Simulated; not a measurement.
AlAs under load (space group F-43m), the program with r2SCAN with spin-orbit coupling, rigid bands. Condition of this run: hydrostatic pressure -2 GPa (the target of the relaxation). Band gap 1.76 eV, N_c = 1.84e19 cm⁻³ and N_v = 2.47e19 cm⁻³ at 300 K, conductivity masses of 0.337 mₑ (electrons) and 0.600 mₑ (holes). Take k_BT = 0.02585 eV.

Problem. What thermal injection velocity √(2k_BT/πm) limits a ballistic channel?

Solution. 9.27e6 cm/s for electrons and 6.95e6 cm/s for holes, a ratio of √(m_h/m_e) = 1.33, for dilute carriers.

Problem. Find the intrinsic carrier density and the intrinsic Fermi level.

Solution. n_i = √(N_c N_v) exp(−E_g/2k_BT) = 2.13e19 × exp(−34.04) = 3.5e4 cm⁻³. The level lies (k_BT/2) ln(N_v/N_c) = 4 meV from mid-gap (positive towards the conduction band). Each 0.1 eV added to the gap lowers n_i by a factor of 6.9.

Problem. What built-in voltage has an abrupt junction with N_A = 1e16 and N_D = 1e18 cm⁻³, all dopants ionised?

Solution. V_bi = E_g/e − (k_BT/e) ln(N_c N_v/(N_A N_D)) = 1.76 − 0.02585 × 10.72 = 1.48 V, for the computed gap.

Rigid bands with the computed gap; masses take one relaxation time for all states.
